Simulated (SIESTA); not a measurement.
A self-consistent single point of CdSe (R3m, 2 atoms in the cell) with SIESTA.

Computed with LDA PW92, numerical atomic orbitals DZP, PseudoDojo LDA standard norm-conserving potentials (rewritten from UPF to PSML) (SIESTA 5.4.2).

```xyz
2
Lattice="0.0000 3.0401 3.0401 3.0401 0.0000 3.0401 3.0401 3.0401 0.0000" Properties=species:S:1:pos:R:3 pbc="T T T"
Cd     0.0289     0.0289     0.0289
Se     1.5201     1.5201     1.5201
```

Reference input (self-consistent single point, DFT, LDA PW92, numerical atomic orbitals DZP, PseudoDojo LDA standard norm-conserving potentials (rewritten from UPF to PSML)): XC.functional = LDA; XC.authors = PW92; potentials = PseudoDojo LDA standard; PAO.BasisSize = DZP; PAO.EnergyShift = 0.005 Ry; MeshCutoff = 400 Ry; kgrid.MonkhorstPack = 6 6 6; OccupationFunction = FD; ElectronicTemperature = 0.01 eV; MaxSCFIterations = 150; SCF.Mixer.Method = Pulay; SCF.Mixer.Weight = 0.25. This run's input differs from it in these lines:

```diff
@@ -28,5 +28,5 @@
 %block kgrid.MonkhorstPack
-    6   0   0  0.0
-    0   6   0  0.0
-    0   0   6  0.0
+    8   0   0  0.0
+    0   8   0  0.0
+    0   0   8  0.0
 %endblock kgrid.MonkhorstPack
```

Log, with long lists cut:

```
        iscf     Eharris(eV)        E_KS(eV)     FreeEng(eV)     dDmax    Ef(eV) dHmax(eV)
   scf:    1    -8058.899980    -8064.860844    -8064.860844  1.464417 -4.085491  9.853377
   scf:    2    -8067.591475    -8066.442558    -8066.442558  0.224230 -4.457230  3.825782
   scf:    3    -8066.803470    -8066.690936    -8066.690936  0.129099 -4.426074  0.526439
   scf:    4    -8066.685940    -8066.690419    -8066.690419  0.032934 -4.492960  0.463786
   scf:    5    -8066.692909    -8066.691706    -8066.691706  0.003707 -4.458130  0.359984
   scf:    6    -8066.693701    -8066.693592    -8066.693592  0.019513 -4.531286  0.101533
   scf:    7    -8066.693812    -8066.693755    -8066.693755  0.004891 -4.567006  0.011272
   scf:    8    -8066.693759    -8066.693757    -8066.693757  0.000290 -4.564774  0.004432
   scf:    9    -8066.693758    -8066.693758    -8066.693758  0.000176 -4.563465  0.000257
mix: Pulay -- inversion failed, > SVD [rank/size] 4 / 7
   scf:   10    -8066.693758    -8066.693758    -8066.693758  0.000011 -4.563383  0.000004
mix: Pulay -- inversion failed, > SVD [rank/size] 4 / 7
   scf:   11    -8066.693758    -8066.693758    -8066.693758  0.000000 -4.563384  0.000003
SCF Convergence by DM+H criterion
max |DM_out - DM_in|         :     0.0000001156
max |H_out - H_in|      (eV) :     0.0000026923
SCF cycle converged after 11 iterations

Using DM_out to compute the final energy and forces

siesta: E_KS(eV) =            -8066.6938

siesta: E_KS - E_eggbox =     -8066.6938

siesta: Atomic forces (eV/Ang):
     1   -0.176825   -0.176825   -0.176825
     2    0.175764    0.175764    0.175764
   Tot   -0.001061   -0.001061   -0.001061
   Max    0.176825
   Res    0.176296    sqrt( Sum f_i^2 / 3N )
   Max    0.176825    constrained

Stress tensor Voigt[x,y,z,yz,xz,xy] (kbar):       15.54       15.54       15.54       -6.27       -6.27       -6.27
(Free)E + p*V (eV/cell)    -8067.2389
Target enthalpy (eV/cell)    -8066.6938

siesta: Program's energy decomposition (eV):
siesta: FreeEng =     -8066.693758

   [... lines left out ...]
siesta:     0.009701   -0.003912   -0.003912
siesta:    -0.003912    0.009701   -0.003912
siesta:    -0.003912   -0.003912    0.009701

siesta: Cell volume =         56.195859 Ang**3

siesta: Pressure (static):
siesta:                Solid            Molecule  Units
siesta:          -0.00010566         -0.00015661  Ry/Bohr**3
siesta:          -0.00970094         -0.01437904  eV/Ang**3
siesta:         -15.54262038        -23.03775855  kBar
```

The run converged in 11 iterations. Against the reference run the free energy falls by 2.0 meV/atom, the pressure stays at -1.55 GPa, the largest force stays at 0.306 eV/Å and the gap on the mesh hardly changes (0.584 to 0.587 eV).

The starting cell has typed, rounded lattice constants, without a prior relaxation at this level. Its lattice was rescaled by up to half a per cent. One atom was moved a little off its site on purpose. Values carry the incompleteness of an atom-centred basis.
